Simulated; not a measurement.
# GaSe (P-6m2, No. 187)

Level of theory: r²SCAN+rVV10 (plane waves, PAW).

Cell: relaxed at this level.

- interlayer binding energy = 15.1 meV/Å²
- layer repeat distance = 8.033 Å
- gap between the layers = 3.287 Å

Computed values are for the static lattice.

It cost about 13 core-minutes (a rough figure) of CPU time.

The program is a first-principles code.
